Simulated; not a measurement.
Start of a relaxation of Ge/AlAs (001) superlattice on Ge, mixed-anion interfaces in a 1x2 pattern:

```
CELL_PARAMETERS angstrom
      4.07765     0.00000     0.00000
      0.00000     8.15530     0.00000
      0.00000     0.00000    34.35115
ATOMIC_POSITIONS crystal
  As 0.50000 0.00000 0.00000
  Ge 0.50000 0.50000 0.00000
  Ge 0.50000 0.25000 0.04185
  Ge 0.50000 0.75000 0.04185
  Ge 0.00000 0.25000 0.08370
  Ge 0.00000 0.75000 0.08370
  Ge 0.00000 0.00000 0.12556
  Ge 0.00000 0.50000 0.12556
  Ge 0.50000 0.00000 0.16741
  Ge 0.50000 0.50000 0.16741
  Ge 0.50000 0.25000 0.20926
  Ge 0.50000 0.75000 0.20926
  Ge 0.00000 0.25000 0.25111
  Ge 0.00000 0.75000 0.25111
  Ge 0.00000 0.00000 0.29296
  Ge 0.00000 0.50000 0.29296
  Ge 0.50000 0.00000 0.33482
  Ge 0.50000 0.50000 0.33482
  Ge 0.50000 0.25000 0.37667
  Ge 0.50000 0.75000 0.37667
  Ge 0.00000 0.25000 0.41852
  Ge 0.00000 0.75000 0.41852
  Ge 0.00000 0.00000 0.46037
  Ge 0.00000 0.50000 0.46037
  As 0.50000 0.00000 0.50222
  Ge 0.50000 0.50000 0.50222
  Al 0.50000 0.25000 0.54370
  Al 0.50000 0.75000 0.54370
  As 0.00000 0.25000 0.58519
  As 0.00000 0.75000 0.58519
  Al 0.00000 0.00000 0.62667
  Al 0.00000 0.50000 0.62667
  As 0.50000 0.00000 0.66815
  As 0.50000 0.50000 0.66815
  Al 0.50000 0.25000 0.70963
  Al 0.50000 0.75000 0.70963
  As 0.00000 0.25000 0.75111
  As 0.00000 0.75000 0.75111
  Al 0.00000 0.00000 0.79259
  Al 0.00000 0.50000 0.79259
  As 0.50000 0.00000 0.83407
  As 0.50000 0.50000 0.83407
  Al 0.50000 0.25000 0.87556
  Al 0.50000 0.75000 0.87556
  As 0.00000 0.25000 0.91704
  As 0.00000 0.75000 0.91704
  Al 0.00000 0.00000 0.95852
  Al 0.00000 0.50000 0.95852
```

Computed with PBE (plane waves to 420 eV, PAW). Scalar-relativistic, without spin–orbit coupling. Its k-point mesh 8×4×1, Fermi–Dirac width 0.01 eV.

Held fixed: cell quantities a, b, angles; free forces relaxed under 0.025 eV/Å.

**Question.** What does it relax into, and how much energy is released?

**Answer.** The energy falls by 0.116 eV, and the end has space group Pmm2, which the start had and the run cannot lower.

```
CELL_PARAMETERS angstrom
      4.07765     0.00000     0.00000
      0.00000     8.15530     0.00000
      0.00000     0.00000    34.38089
ATOMIC_POSITIONS crystal
  As 0.50000 0.00000 0.00057
  Ge 0.50000 0.50000 0.99822
  Ge 0.50000 0.25657 0.04216
  Ge 0.50000 0.74343 0.04216
  Ge 0.00000 0.24610 0.08393
  Ge 0.00000 0.75390 0.08393
  Ge 0.00000 0.00000 0.12657
  Ge 0.00000 0.50000 0.12477
  Ge 0.50000 0.00000 0.16825
  Ge 0.50000 0.50000 0.16692
  Ge 0.50000 0.25160 0.20939
  Ge 0.50000 0.74840 0.20939
  Ge 0.00000 0.25151 0.25125
  Ge 0.00000 0.74849 0.25125
  Ge 0.00000 0.00000 0.29256
  Ge 0.00000 0.50000 0.29361
  Ge 0.50000 0.00000 0.33428
  Ge 0.50000 0.50000 0.33552
  Ge 0.50000 0.24732 0.37678
  Ge 0.50000 0.75268 0.37678
  Ge 0.00000 0.25509 0.41850
  Ge 0.00000 0.74491 0.41850
  Ge 0.00000 0.00000 0.45898
  Ge 0.00000 0.50000 0.46142
  As 0.50000 0.00000 0.50303
  Ge 0.50000 0.50000 0.50228
  Al 0.50000 0.25380 0.54387
  Al 0.50000 0.74620 0.54387
  As 0.00000 0.24657 0.58543
  As 0.00000 0.75343 0.58543
  Al 0.00000 0.00000 0.62758
  Al 0.00000 0.50000 0.62605
  As 0.50000 0.00000 0.66887
  As 0.50000 0.50000 0.66765
  Al 0.50000 0.25138 0.70960
  Al 0.50000 0.74862 0.70960
  As 0.00000 0.25143 0.75104
  As 0.00000 0.74857 0.75104
  Al 0.00000 0.00000 0.79189
  Al 0.00000 0.50000 0.79286
  As 0.50000 0.00000 0.83321
  As 0.50000 0.50000 0.83446
  Al 0.50000 0.24760 0.87517
  Al 0.50000 0.75240 0.87517
  As 0.00000 0.24924 0.91670
  As 0.00000 0.75076 0.91670
  Al 0.00000 0.00000 0.95790
  Al 0.00000 0.50000 0.95828
```
